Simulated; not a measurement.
Structures of equal composition on the (100) surface of rock-salt TaC: a layer of Pt, one atom over each C; a layer of Pt, one atom over each Ta. The slabs share one bottom face, and each structure is named by its start. These are constructed structures in small cells; real faces may alloy, dewet or reconstruct in larger ones, and not all known structures of the face are among them. Slabs of about 14 Å with all that they carry, Fermi-Dirac smearing of 0.1 eV. Bottom of the slabs: a bare face, its two planes held. Relaxed from the named starts with such symmetry as they have, on meshes of like density; energies extrapolated to zero smearing; no spin-orbit coupling, no U. Spin-polarised runs, if any, are marked in brackets, and their order is one that fits the cell; the others ran without spin.

Host crystal: rock-salt TaC, a metal or without a clear band gap (PBE).

Level of theory: PBE (plane waves to 420 eV, PAW).

**Question.** Put the candidates in order of energy per 1x1 cell, lowest first, for PBE.

**Answer.** a layer of Pt, one atom over each C (0.000 eV), a layer of Pt, one atom over each Ta (0.689 eV)
